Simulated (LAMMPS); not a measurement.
Symmetric tilt boundaries about [001] in W (bcc) at 0 K, each the lowest of many starting structures.

Computed with classical force field (static), pair style eam/alloy, file W_zhou.eam.alloy; code LAMMPS.

```
rotation (°)     energy   Σ  excess volume  plane
------------  ---------  --  -------------  -----
22.6          1.97 J/m²  13         0.47 Å  (510)
28.1          2.16 J/m²  17         0.49 Å  (410)
36.9          2.01 J/m²   5         0.51 Å  (310)
53.1          2.11 J/m²   5         0.50 Å  (210)
67.4          2.27 J/m²  13         0.40 Å  (320)
73.7          2.06 J/m²  25         0.24 Å  (430)
```

Caution (row 67.4): the lowest energy was reached by under three starts, so a lower structure may have been missed.
